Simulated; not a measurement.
Cell and atoms of silicon, P on a Si site: The frame is taken from a snapshot of dynamics held at 550 K (mean kinetic temperature of the stretch 554 K), run with the CHGNet potential and a short-range wall. The name is that of the starting crystal, which the dynamics can distort; the cell is held at a set size, which can lie a per cent or two off the relaxed lattice, and any defect was built in by hand and is neutral. The stretch lasted under a few ps.

```xyz
64
Lattice="10.9812 0.0000 0.0000 0.0000 10.9812 0.0000 0.0000 0.0000 10.9812" Properties=species:S:1:pos:R:3 pbc="T T T"
Si     0.1603    10.9340     2.6677
Si     1.2993     3.9887     1.3670
Si    10.6856     2.4980     0.0726
Si     1.4658     1.3446     4.0924
Si     2.6631    10.9687     0.1527
Si     4.0232     4.0879     4.1265
Si     2.8417     2.7283     2.7302
Si     4.1998     1.2952     1.2877
Si     0.0348     0.1079     8.0880
Si     1.4085     4.1234     6.8624
Si     0.1076     2.7241     5.4610
Si     1.3490     1.3960     9.6450
Si     2.7877     0.2867     5.7295
Si     4.0647     4.2316     9.5863
Si     2.6422     2.9910     8.3390
Si     4.0841     1.6497     7.1106
Si     0.0343     5.1454     2.6803
Si     1.4307     9.5330     1.4834
Si     0.2005     8.1386     0.0251
Si     1.3385     6.5845     3.8593
Si     2.6526     5.6280    10.9110
Si     4.0996     9.7417     4.2222
Si     2.6990     8.1847     2.8534
Si     4.0514     6.7368     1.5547
Si    10.8160     5.5012     8.0985
Si     1.5079     9.6122     6.8622
Si     0.2135     8.2115     5.4105
Si     1.2618     6.8218     9.4402
Si     2.7504     5.4070     5.5446
Si     3.9992     9.7557     9.7659
Si     2.9636     8.2959     8.3763
Si     4.2371     6.9274     6.7692
Si     5.5486     0.0155     2.7628
Si     6.7193     4.3291     1.2522
Si     5.5237     2.8487     0.0180
Si     6.7788     1.3237     4.2154
Si     8.1739    10.7846     0.1633
Si     9.5373     3.8717     4.1182
Si     8.0534     2.7474     2.6577
Si     9.4098     1.1733     1.5205
Si     5.2986     0.1225     8.4031
Si     6.8310     4.0396     6.8759
Si     5.4552     2.8737     5.3615
Si     7.1055     1.4053     9.6682
Si     8.2893    10.8184     5.2959
Si     9.5292     4.0327     9.5802
Si     8.2911     2.6736     8.0189
Si     9.5495     1.3370     6.7129
Si     5.3910     5.4810     2.9212
Si     6.9065     9.4014     1.5413
Si     5.2835     8.1056     0.1911
Si     6.7729     6.9322     4.1559
Si     8.2828     5.5826    10.8127
Si     9.8908     9.5567     4.0344
P      8.5085     8.2077     2.7846
Si     9.8594     6.6961     1.2790
Si     5.5633     5.6666     8.2811
Si     6.6839     9.5971     6.8980
Si     5.5366     8.3652     5.3601
Si     6.8897     7.1049     9.5873
Si     8.1609     5.6655     5.4920
Si     9.6568     9.6393     9.4391
Si     8.2340     8.4122     8.1149
Si     9.6538     7.0581     6.7467
```

Method: PBE, scalar-relativistic without spin-orbit coupling (plane waves to 420 eV, PAW). Sampling: a 2×2×2 Γ-centred mesh; Fermi-Dirac width 0.02 eV; collinear spin, started from a total moment of 1 μB (the moments died out).

What static pressure (without the ions' kinetic part) does the frame have on this sampling and cutoff?

-0.88 GPa

What forces act on the atoms?


```json
[
 {"atom": "Si1", "Fx": "-1.08", "Fy": "1.10", "Fz": "0.74"},
 {"atom": "Si2", "Fx": "1.46", "Fy": "-1.16", "Fz": "-2.27"},
 {"atom": "Si3", "Fx": "1.36", "Fy": "1.01", "Fz": "-0.36"},
 {"atom": "Si4", "Fx": "0.04", "Fy": "0.29", "Fz": "0.15"},
 {"atom": "Si5", "Fx": "-0.40", "Fy": "0.74", "Fz": "-0.62"},
 {"atom": "Si6", "Fx": "-0.01", "Fy": "0.39", "Fz": "0.15"},
 {"atom": "Si7", "Fx": "-0.65", "Fy": "-0.74", "Fz": "-0.93"},
 {"atom": "Si8", "Fx": "0.25", "Fy": "0.91", "Fz": "0.66"},
 {"atom": "Si9", "Fx": "0.11", "Fy": "-0.74", "Fz": "0.53"},
 {"atom": "Si10", "Fx": "-1.67", "Fy": "0.57", "Fz": "-0.24"},
 {"atom": "Si11", "Fx": "-0.70", "Fy": "-0.48", "Fz": "-0.04"},
 {"atom": "Si12", "Fx": "-0.49", "Fy": "0.07", "Fz": "0.11"},
 {"atom": "Si13", "Fx": "0.15", "Fy": "-1.49", "Fz": "-0.94"},
 {"atom": "Si14", "Fx": "1.07", "Fy": "0.88", "Fz": "0.92"},
 {"atom": "Si15", "Fx": "0.06", "Fy": "-1.47", "Fz": "0.77"},
 {"atom": "Si16", "Fx": "0.49", "Fy": "0.08", "Fz": "-1.15"},
 {"atom": "Si17", "Fx": "-2.21", "Fy": "1.02", "Fz": "1.13"},
 {"atom": "Si18", "Fx": "0.24", "Fy": "-0.66", "Fz": "-1.06"},
 {"atom": "Si19", "Fx": "-1.21", "Fy": "1.13", "Fz": "-0.91"},
 {"atom": "Si20", "Fx": "0.46", "Fy": "0.96", "Fz": "2.29"},
 {"atom": "Si21", "Fx": "-0.13", "Fy": "-1.42", "Fz": "0.80"},
 {"atom": "Si22", "Fx": "-0.78", "Fy": "0.46", "Fz": "-0.41"},
 {"atom": "Si23", "Fx": "0.95", "Fy": "0.29", "Fz": "0.35"},
 {"atom": "Si24", "Fx": "-1.03", "Fy": "0.45", "Fz": "-0.68"},
 {"atom": "Si25", "Fx": "0.43", "Fy": "-0.44", "Fz": "0.33"},
 {"atom": "Si26", "Fx": "0.15", "Fy": "0.26", "Fz": "0.41"},
 {"atom": "Si27", "Fx": "0.30", "Fy": "-0.66", "Fz": "-0.25"},
 {"atom": "Si28", "Fx": "1.24", "Fy": "0.44", "Fz": "0.06"},
 {"atom": "Si29", "Fx": "0.12", "Fy": "1.42", "Fz": "-0.65"},
 {"atom": "Si30", "Fx": "1.17", "Fy": "-0.93", "Fz": "0.67"},
 {"atom": "Si31", "Fx": "-1.68", "Fy": "-0.93", "Fz": "-1.57"},
 {"atom": "Si32", "Fx": "-0.37", "Fy": "-0.05", "Fz": "0.30"},
 {"atom": "Si33", "Fx": "-0.40", "Fy": "-0.85", "Fz": "-0.01"},
 {"atom": "Si34", "Fx": "1.16", "Fy": "0.03", "Fz": "1.13"},
 {"atom": "Si35", "Fx": "-0.44", "Fy": "-0.88", "Fz": "-1.37"},
 {"atom": "Si36", "Fx": "0.72", "Fy": "0.50", "Fz": "-0.85"},
 {"atom": "Si37", "Fx": "0.53", "Fy": "-0.13", "Fz": "-1.70"},
 {"atom": "Si38", "Fx": "-0.19", "Fy": "1.77", "Fz": "0.03"},
 {"atom": "Si39", "Fx": "-0.29", "Fy": "-0.15", "Fz": "0.51"},
 {"atom": "Si40", "Fx": "0.64", "Fy": "0.37", "Fz": "0.03"},
 {"atom": "Si41", "Fx": "1.96", "Fy": "0.11", "Fz": "-0.23"},
 {"atom": "Si42", "Fx": "-0.22", "Fy": "1.91", "Fz": "-0.37"},
 {"atom": "Si43", "Fx": "0.27", "Fy": "-1.25", "Fz": "1.96"},
 {"atom": "Si44", "Fx": "-1.73", "Fy": "-0.32", "Fz": "0.11"},
 {"atom": "Si45", "Fx": "-0.61", "Fy": "0.35", "Fz": "1.16"},
 {"atom": "Si46", "Fx": "0.35", "Fy": "-0.08", "Fz": "-0.61"},
 {"atom": "Si47", "Fx": "-0.36", "Fy": "0.37", "Fz": "1.52"},
 {"atom": "Si48", "Fx": "1.20", "Fy": "-0.63", "Fz": "-0.84"},
 {"atom": "Si49", "Fx": "0.96", "Fy": "0.01", "Fz": "-0.91"},
 {"atom": "Si50", "Fx": "-0.68", "Fy": "0.15", "Fz": "-0.23"},
 {"atom": "Si51", "Fx": "1.54", "Fy": "1.18", "Fz": "-0.80"},
 {"atom": "Si52", "Fx": "1.18", "Fy": "-0.19", "Fz": "-0.94"},
 {"atom": "Si53", "Fx": "-0.73", "Fy": "0.20", "Fz": "0.72"},
 {"atom": "Si54", "Fx": "-0.77", "Fy": "0.19", "Fz": "0.45"},
 {"atom": "P55", "Fx": "-0.83", "Fy": "-1.10", "Fz": "-0.51"},
 {"atom": "Si56", "Fx": "-0.90", "Fy": "0.10", "Fz": "0.43"},
 {"atom": "Si57", "Fx": "-0.16", "Fy": "-1.25", "Fz": "-0.52"},
 {"atom": "Si58", "Fx": "0.60", "Fy": "1.64", "Fz": "-0.18"},
 {"atom": "Si59", "Fx": "-0.91", "Fy": "-0.21", "Fz": "0.87"},
 {"atom": "Si60", "Fx": "-0.09", "Fy": "-0.43", "Fz": "0.39"},
 {"atom": "Si61", "Fx": "0.82", "Fy": "-1.79", "Fz": "0.19"},
 {"atom": "Si62", "Fx": "0.48", "Fy": "0.33", "Fz": "1.87"},
 {"atom": "Si63", "Fx": "-0.02", "Fy": "-0.73", "Fz": "0.30"},
 {"atom": "Si64", "Fx": "-0.69", "Fy": "-0.51", "Fz": "0.12"}
]
```
(forces in eV/Å)
